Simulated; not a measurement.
## Zone-centre phonon calculation of K₃Ba (I4/mmm, 4 atoms in the cell) at several settings

```
CELL_PARAMETERS angstrom
     -3.13850     3.13850     7.19088
      3.13850    -3.13850     7.19088
      3.13850     3.13850    -7.19088
ATOMIC_POSITIONS crystal
  K  0.75000 0.25000 0.50000
  K  0.25000 0.75000 0.50000
  K  0.50000 0.50000 0.00000
  Ba 0.00000 0.00000 0.00000
```

Base: PBEsol, harder PAW files (source: dft) made with PBE. Its settings: basis.ecutwfc = 390 eV; kpoints.mp_grid.grid = 8 8 8; hamiltonian.xc = pbesol; hamiltonian.pseudopotentials = {kind: paw, source: dft}; scf.occupations.method = cold; scf.occupations.width = 0.272 eV. Starting volume 70.83 Å³ per atom.

Each line gives the change from the base single point and the result:

- hamiltonian.xc: pbesol → lda; phonons.method: default → dfpt [DFT, LDA (PW92), plane waves, harder PAW files (source: dft) made with PBE]: zone-centre frequencies (cm⁻¹; negative means imaginary) 0, 0, 0, 37, 43, 43, 52, 68, 73, 73, 78, 78.
- hamiltonian.xc: pbesol → lda; scf.convergence.dr2_threshold: default (1e-11 eV in phonon runs) → 0.0001 eV; phonons.method: default → dfpt [DFT, LDA (PW92), plane waves, harder PAW files (source: dft) made with PBE]: zone-centre frequencies (cm⁻¹; negative means imaginary) 0, 0, 0, 37, 43, 43, 52, 68, 73, 73, 78, 78.

The starting cell comes from a database of computed structures (which also holds hypothetical and non-ambient phases and stackings), without a prior relaxation at this level.

Frequencies belong to this unrelaxed cell. It is a metal, so there is no LO-TO splitting to add.

Left out of this page: 1 run of the series outside the window shown, repeating another row's setting, or not comparable.

Keys are those of the program.
